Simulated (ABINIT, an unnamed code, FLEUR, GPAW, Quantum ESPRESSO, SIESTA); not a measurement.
# MnSi (P2_13, 8 atoms in the cell) computed with different codes at matched settings

Self-consistent single point.

```yaml
crystal:
  lattice:
    - [4.48425, 0.00000, 0.00000]
    - [0.00000, 4.48425, 0.00000]
    - [0.00000, 0.00000, 4.48425]
  atoms:
    - { symbol: Mn, position: [0.36354, 0.13646, 0.86354], spin: 4.0 }
    - { symbol: Mn, position: [0.13646, 0.86354, 0.36354], spin: 4.0 }
    - { symbol: Mn, position: [0.86354, 0.36354, 0.13646], spin: 4.0 }
    - { symbol: Mn, position: [0.63646, 0.63646, 0.63646], spin: 4.0 }
    - { symbol: Si, position: [0.65422, 0.84578, 0.15422] }
    - { symbol: Si, position: [0.84578, 0.15422, 0.65422] }
    - { symbol: Si, position: [0.15422, 0.65422, 0.84578] }
    - { symbol: Si, position: [0.34578, 0.34578, 0.34578] }
```
(The spins are starting values, not results.)

All programs got the same cell, k-point mesh and kind of occupations, and the same starting moments (in the unnamed code's words: kpoints.mp_grid.grid = 5 5 5; magnetization.spin_polarized = true; scf.occupations.method = fermi_dirac; scf.occupations.width = 0.05 eV); potentials, basis and cutoffs are each program's usual ones.

```csv
code,model,pressure (GPa),largest force (eV/Å),size of the net moment (μB/atom),k-points,cutoff
SIESTA,"GGA PBE, numerical atomic orbitals TZP, PseudoDojo PBE standard norm-conserving potentials (rewritten from UPF to PSML)",3.91,0.138,0.48,63,grid 400 Ry
unnamed code,"PBE, PAW files",4.64,0.088,0.47,11,420 eV
FLEUR,"PBE, all-electron FLAPW (FLEUR), scalar-relativistic valence",–,0.110,0.47,11,Kmax 4.2 1/bohr
GPAW,"PBE, GPAW PAW datasets PBE (gpaw-data 1.0.1)",6.74,0.143,0.46,11,800 eV
Quantum ESPRESSO,"PBE, SSSP 1.1.2 efficiency (PBE) pseudopotentials",4.87,0.102,0.47,11,50 Ry
ABINIT,"PBE, norm-conserving pseudopotentials (PseudoDojo nc-sr-05 PBE standard)",5.07,0.099,0.48,11,48 Ha
```

Size of the force on each atom (eV/Å): Sizes of forces hide their directions.

| code | Mn1 | Mn2 | Mn3 | Mn4 | Si5 | Si6 | Si7 | Si8 |
|---|---|---|---|---|---|---|---|---|
| SIESTA | 0.135 | 0.135 | 0.135 | 0.135 | 0.138 | 0.138 | 0.138 | 0.138 |
| unnamed code | 0.088 | 0.088 | 0.088 | 0.088 | 0.060 | 0.060 | 0.060 | 0.060 |
| FLEUR | 0.110 | 0.110 | 0.110 | 0.110 | 0.087 | 0.087 | 0.087 | 0.087 |
| GPAW | 0.143 | 0.143 | 0.143 | 0.143 | 0.086 | 0.086 | 0.086 | 0.086 |
| Quantum ESPRESSO | 0.102 | 0.102 | 0.102 | 0.102 | 0.060 | 0.060 | 0.060 | 0.060 |
| ABINIT | 0.099 | 0.099 | 0.099 | 0.099 | 0.068 | 0.068 | 0.068 | 0.068 |

A dash marks a value that a program does not give, or that is left out as unsure.

The spread over the programs that give each value: pressure within 2.83 GPa; largest force within 0.055 eV/Å; size of the net moment within 0.02 μB/atom.

The starting cell comes from a database of computed structures (which also holds hypothetical and non-ambient phases and stackings), without a prior relaxation at this level. On the unnamed code's run: The moments shrank to a small part of their start, a low-spin state that need not be the lowest. In the base run, with a pressure of about 5 GPa the cell is away from its equilibrium volume at this level.

Why do the programs differ, and what cannot be compared?

Differences of this kind can come from the potentials, where these differ, and from what each basis and cutoff leave unconverged. The zero of total energies and Fermi levels follows the potentials and each program's conventions, so they are not compared here. SIESTA uses small atom-centred bases, whose incompleteness enters pressures, forces and empty levels differently from a plane-wave cutoff. FLEUR treats all electrons, but the usual bases taken here (sphere radii, linearisation, local orbitals, empty states) were not tested for convergence, so the values are no reference for the others. The unnamed code's pressure is given at a fixed set of plane waves, as the other plane-wave codes print theirs; with its correction for the finite basis it is 4.88 GPa (the shift of 0.24 GPa shows how far the cutoff is from converged). Site moments depend on each program's spheres or projections; the total moment of the cell does not. The programs reduce the same mesh by symmetry to different extents, which changes the work and not the result. In the pressure, SIESTA (by 1.07) and GPAW (by 1.76) lie more than 1 GPa from the median of the plane-wave programs.

The unnamed code is a program for electronic structure.

Keys are those of the unnamed code.
